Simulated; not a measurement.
The parent structure is Si in the diamond structure (space group Fd-3m, No. 227; a = 5.4338 Å). Axes: x, y, z lie along the cube axes.

Modification: biaxial strain −2.62 %, plane normal [001], relaxed out of plane (Cartesian); in-plane vectors clamped, the third vector and the atoms free.

Levels (PAW): PBEsol (420 eV, without spin-orbit coupling); r2SCAN (500 eV, scalar-relativistic without spin-orbit coupling).

The geometry is relaxed with PBEsol.

| Property | Value |
|---|---|
| PBEsol lowest conduction level above the VBM at special points | X 0.29 eV; M 0.67 eV; S 1.30 eV; S₀ 1.30 eV |
| PBEsol pressure | 3.18 GPa |
| PBEsol electron mass | 0.91 mₑ along k, 0.19 mₑ across (off the special points) |

With r2SCAN at the same geometry, the lowest conduction level above the VBM at special points changes from X 0.29 eV; M 0.67 eV; S 1.30 eV; S₀ 1.30 eV to X 0.59 eV; M 0.99 eV; S 1.64 eV; S₀ 1.64 eV; the pressure goes up by 0.773 GPa, from 3.18 GPa to 3.96 GPa; the electron mass changes from 0.91 mₑ along k, 0.19 mₑ across (off the special points) to 0.89 mₑ along k, 0.19 mₑ across (off the special points).

Single points use the geometry relaxed with PBEsol. Their cutoffs differ, which shifts pressures a little. The levels and masses belong to the bands next to the band gap. Masses are band curvatures over ±0.01 Å⁻¹ around the edge. Along k means along the line from Γ to the band edge. Stability against distortions was not tested. Labels are those of the standard path for the cell's own space group.
